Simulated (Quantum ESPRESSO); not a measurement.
Parameter sweep on Re (P-1, 2 atoms in the cell)

```yaml
crystal:
  lattice:
    - [2.76534, 0.00000, 0.00000]
    - [-1.38267, 2.39486, 0.00000]
    - [0.00000, 0.00000, 4.47358]
  atoms:
    - { symbol: Re, position: [0.31653, 0.66728, 0.26108] }
    - { symbol: Re, position: [0.68347, 0.33272, 0.73893] }
```

Base run A: LDA (PZ), GBRV 1.5 ultrasoft (LDA) pseudopotentials run with Quantum ESPRESSO, self-consistent single point.

Its settings: ecutwfc = 40 Ry; ecutrho = 320 Ry; occupations = smearing; smearing = fd; degauss = 0.0073499 Ry; potentials = {Re: re_lda_v1.2.uspp.F.UPF}; K_POINTS = automatic 12 12 6 0 0 0; conv_thr = 1e-11 Ry.

The starting cell comes from a database of computed structures (which also holds hypothetical and non-ambient phases and stackings), without a prior relaxation at this level. Its atoms were displaced at random from the sites of space group no. 194. Spin polarisation is off. In the base run, with a pressure of about -11 GPa the cell is away from its equilibrium volume at this level.

ΔF is the free energy per atom less that of run A. 

Run A gave: pressure (GPa) -10.81; largest force (eV/Å) 0.643; iterations 11.

Runs:
- B: mixing_ndim = 2
- C: mixing_ndim = 4
- D: mixing_ndim = 6
- E: mixing_ndim = 12
- F: mixing_ndim = 16
- G: mixing_ndim = 20

Problem. Which runs reach the base run's state, and which is quickest in iterations?

Solution. Runs B, C, D, E, F, G gave the same state as A (within 1 meV/atom). D is the quickest, with 9 iterations against 11 for A.

```tsv
run	ΔF (meV/atom)	pressure (GPa)	largest force (eV/Å)	iterations
A	0.00	-10.81	0.643	11
B	0.00	-10.81	0.643	11
C	0.00	-10.80	0.643	10
D	0.00	-10.80	0.643	9
E	0.00	-10.81	0.643	11
F	0.00	-10.81	0.643	11
G	0.00	-10.81	0.643	11
```
